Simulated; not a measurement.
Consider the following.

```yaml
crystal:
  lattice:
    - [4.08286, 0.00000, 0.00000]
    - [0.00000, 4.08286, 0.00000]
    - [2.04143, -2.04143, 2.79374]
  atoms:
    - { symbol: Ca, position: [0.00000, 0.00000, 0.00000] }
    - { symbol: S, position: [0.50000, 0.50000, 0.00000] }
```

No spin polarisation.

All numbers come from an electronic-structure code, PBEsol, PAW, cutoff 420 eV, no SOC. k-mesh 10×10×10 (Γ-centred); smearing 0.05 eV (Fermi–Dirac).

What electron mass does the calculation give?

1.4 mₑ along k, 0.31 mₑ across (at X).

What is the computed band gap?

2.23 eV.

Predict the pressure (mean of the normal stresses, compression positive).

-2.18 GPa.

What smallest direct gap does the calculation give?

3.02 eV.

The cells carry an imposed strain or load. Masses are band curvatures over ±0.01 Å⁻¹ around the edge. Along k means along the line from Γ to the band edge. No phonon test of stability was made. The cell was made from CaS in the rock salt structure (space group Fm-3m, No. 225) by this change: biaxial strain +2.50 %, plane normal [001], relaxed out of plane.
